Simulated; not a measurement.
B on the C site in 4H silicon carbide (start: the C(k) site; 96-site cell, 2×2×2 shifted sampling). Level of theory: PBE, PAW (plane waves to 420 eV). Total energies of the localised charge states, counted from that of charge 0, and their image corrections (point charge with alignment); the host's valence-band maximum lies at 9.362 eV on the cells' energy zero and its gap is 2.23 eV.

| charge | moment (μB) | E − E(first) (eV) | correction (eV) |
|---|---|---|---|
| 0 | 1.0 | 0.000 | 0.000 |
| −1 | not spin-polarised | 9.456 | 0.188 |

Q: Derive the transition levels above the valence-band maximum and say which of them are thermodynamic.

A: A level is the Fermi energy at which two charges have equal formation energy: ε(q/q′) = [E(q′) + corr(q′) − E(q) − corr(q)] / (q − q′) − E_VBM.
ε(0/−1) = [(9.456 + 0.188) − (0.000 + 0.000)] / 1 − 9.362 = 0.28 eV
Thermodynamic levels at least 0.1 eV inside the gap: (0/−1) at 0.28 eV. They hold to tenths of an eV in this cell. Only the charges listed were compared. At charge +1 the carrier sat in host band states, shallow at most. Flagged in the runs: a host whose relaxation on this sampling wasn't shown to rest.
